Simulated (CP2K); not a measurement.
A short convergence ladder for SnO2 (Pnnm, 6 atoms in the cell)

```
SnO2
1.0
    4.80236     0.00000     0.00000
    0.00000     4.88118     0.00000
    0.00000     0.00000     3.25062
Sn O
2 4
Cartesian
  2.40118   2.44059   1.62531
  0.00000   0.00000   0.00000
  1.40157   1.56705   0.00000
  3.40079   3.31413   0.00000
  3.80275   0.87354   1.62531
  0.99961   4.00764   1.62531
```

Base method: LDA (Pade form), GPW, DZVP-MOLOPT-SR-GTH basis, GTH-PADE potentials (GTH_POTENTIALS) (CP2K 2026.2).

Base settings: CUTOFF = 450 Ry; REL_CUTOFF = 40 Ry; KPOINTS/SCHEME = MONKHORST-PACK 3 2 3; GAMMA_CENTERED = T; XC_FUNCTIONAL = PADE; Sn/BASIS_SET = DZVP-MOLOPT-SR-GTH; Sn/POTENTIAL = GTH-PADE-q4; O/BASIS_SET = DZVP-MOLOPT-SR-GTH; O/POTENTIAL = GTH-PADE-q6; METHOD = GPW.

Core times come from one kind of shared machine, to one figure; runs under 30 s give none.

**The size of the supercell around a displaced atom**

On SnO2 (Pnnm, 6 atoms in the cell), and larger cells.

In this ladder: SMEAR/METHOD = FERMI_DIRAC; ELECTRONIC_TEMPERATURE = 580.23 K.

Steps: 1 x 1 x 1 supercell, one O atom moved by 0.02 angstrom along z; 2 x 1 x 1 supercell, one O atom moved by 0.02 angstrom along z; then the same in 2 x 2 x 1 and 2 x 2 x 2 supercells. The k-meshes are 3 2 3, 2 2 3, 2 1 3 and 2 1 2 in turn: 3 points become 2 when an axis is doubled, so the sampling along x and z gets somewhat denser as well.

Only quantities that move along the ladder and can be compared are tabulated.

```tsv
atoms	largest change of a force by the displacement (eV/Å)	core time / last (rough)
6	0.2113	–
12	0.2132	0.2
24	0.2154	0.5
48	0.2564	1
```

Smallest size that holds the largest change of a force by the displacement within 0.005 eV/Å: not settled: the last two steps still differ by 0.041 eV/Å, over half the tolerance, so the ladder does not show it.

On the base run: the starting cell comes from a database of computed structures (which also holds hypothetical and non-ambient phases and stackings), without a prior relaxation at this level. Its lattice was rescaled by up to half a per cent. Values carry the incompleteness of an atom-centred basis. In the base run, with a pressure of about -13 GPa the cell is away from its equilibrium volume at this level.
